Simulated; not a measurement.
Functionals compared on the (115) surface of germanium (in the relaxation like top atoms buckled by 1.0 Å), unpaired: 0 pairs of surface atoms bonded, H on every dangling bond (bottom of the slab: unlike the top, two pairs of surface atoms bonded, H on every dangling bond left, free), in the program (plane waves, PAW). The structure was relaxed with PBE; the other rows are single points on it. Cutoff 420 eV (500 eV for r2SCAN).

Set-up: 56 atoms, 13.5 Å thick at the start with caps and adatoms (thin: gaps and levels are the slab's own); mesh 4x3x1; 0.025 eV smearing; dipole correction on; 8 atoms held, the rest relaxed; no symmetry held; no spin, no spin-orbit, no U. It is one candidate, not shown to be the stable structure of the face. These notes are the PBE run's.

```json
[
 {"functional": "PBE", "gap of the slab on its k-mesh (eV)": "0.93", "highest filled level below the top vacuum level (eV)": "4.76", "rough cost of the single point": "–"},
 {"functional": "r2SCAN", "gap of the slab on its k-mesh (eV)": "1.19", "highest filled level below the top vacuum level (eV)": "4.91", "rough cost of the single point": "roughly 30 core-minutes"}
]
```

The program is a code for electronic structure.
